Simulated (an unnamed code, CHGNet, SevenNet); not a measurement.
# Equilibrium lattice constant a of WS₂ (R3m, No. 160, 3 atoms in the primitive cell; a is that of the hexagonal cell; start mp-9813; a measured phase of this formula has another space group) at several levels of theory

No measured value is used here.

| level (code) | value (Å) |
|---|---|
| CHGNet-r²SCAN | 3.182 |
| SevenNet-0 | 3.188 |
| SevenNet-l3i5 | 3.191 |
| LDA (unnamed code) | [?] |
| PBEsol (unnamed code) | [?] |
| PBE-D3(BJ) (unnamed code) | [?] |
| r²SCAN (unnamed code) | 3.182 |
| r²SCAN-D4 (unnamed code) | 3.173 |
| r²SCAN+rVV10 (unnamed code) | 3.172 |

Question: Complete the blanks.

Answer: 
- LDA (unnamed code), value (Å): 3.130
- PBEsol (unnamed code), value (Å): 3.147
- PBE-D3(BJ) (unnamed code), value (Å): 3.157

The crystal itself was run without spin with LDA, PBEsol, r²SCAN, r²SCAN-D4, r²SCAN+rVV10; a magnetic state was not tried in these runs. Density-functional levels without +SOC have no spin–orbit coupling. CHGNet-r²SCAN, SevenNet-0, SevenNet-l3i5, LDA, PBEsol, PBE-D3(BJ), r²SCAN, r²SCAN-D4, r²SCAN+rVV10: the relaxation could not lower the start's symmetry, so the cell can be a saddle point above a distorted one. SevenNet-0, SevenNet-l3i5: the layers lie further apart than in the first-principles cells, as expected of potentials trained on PBE data without dispersion. K meshes differ between the levels. The unnamed code's density-functional and Hartree–Fock values are scalar-relativistic unless marked +SOC, with PAW data made under PBE.

Machine-learned potentials (CHGNet-r²SCAN, SevenNet-0, SevenNet-l3i5) are trained on DFT data: a solid inside that data is no test of them.

A start named mp-… is a Materials Project structure, which need not be a measured phase.
